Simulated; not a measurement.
**MoTe2 under a change: isotropic strain −0.62 %**

Take MoTe2 in the 2H-MoS2 type structure (space group P6_3/mmc, No. 194; a = 3.4967 Å, c = 13.6973 Å; layered, stacked along the Cartesian z axis) as the base.

Now apply this change: the cell is scaled by 0.9938 in all directions; the atoms relax in the strained cell.

All numbers come from PBE-D3(BJ) (plane waves to 420 eV, PAW, spin-orbit coupling left out), earlier PAW set. Settings: 11×11×3 k-points, 0.05 eV Fermi–Dirac smearing.

```csv
quantity,base,changed,shift
volume per atom,24.17 Å³,23.73 Å³,-0.447 Å³
shortest interatomic distance,2.716 Å,2.711 Å,-0.005 Å
energy relative to the base (free energy F),0 meV/atom,+1.4 meV/atom,+1.4 meV/atom
"pressure (mean of the normal stresses, compression positive)",0.00 GPa,1.00 GPa,+1.00 GPa
band gap,0.60 eV,0.55 eV,-0.05 eV
gap character,"indirect, Γ → K–Γ (44 % along)","indirect, K–Γ (81 % along) → K–Γ (44 % along)",–
smallest direct gap,1.03 eV,0.95 eV,-0.086 eV
width of the top valence band,1.03 eV,1.06 eV,+0.03 eV
```

Final structure:

```
CELL_PARAMETERS angstrom
      3.47502     0.00000     0.00000
     -1.73751     3.00946     0.00000
      0.00000     0.00000    13.61238
ATOMIC_POSITIONS crystal
  Mo 0.33333 0.66667 0.75000
  Mo 0.66667 0.33333 0.25000
  Te 0.33333 0.66667 0.11610
  Te 0.66667 0.33333 0.61610
  Te 0.66667 0.33333 0.88390
  Te 0.33333 0.66667 0.38390
```

With Te present, leaving out spin-orbit coupling can change the band edges. No phonon test of stability was made. The D3 term's C6 switches between coordination references near this geometry, which can add small steps to energies.

The program is a code for electronic structure.
